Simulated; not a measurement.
TeO2 (Pbca, No. 61), treated with PBE (plane waves, PAW).

Numerical settings: plane-wave cutoff 520 eV, 6×6×4 k mesh (along the axes of the cell as run), Fermi–Dirac smearing 0.01 eV, scalar-relativistic PAW data made under PBE.

On both sides of the equilibrium volume: at 16.419 Å³/atom the pressure is 0.38 GPa and the direct gap at Γ 2.263 eV; at 17.090 Å³/atom they are -0.27 GPa and 2.358 eV. The fitted bulk modulus is 16.1 GPa.

Question: Work out the volume deformation potential of this gap and its pressure coefficient, in two ways.

Answer: a_V = dE_g/d ln V = (2.358 − 2.263)/ln(17.090/16.419) = 2.37 eV. Since dP = −B d ln V, dE_g/dP = −a_V/B = -147 meV/GPa. Straight from the pressures: (2.263 − 2.358)/(0.38 − (-0.27)) = -146 meV/GPa. At this level and over this range the gap at Γ narrows under pressure.

Spin–orbit coupling is not included.

Note: the volume lies 9 % above that of the published cell.
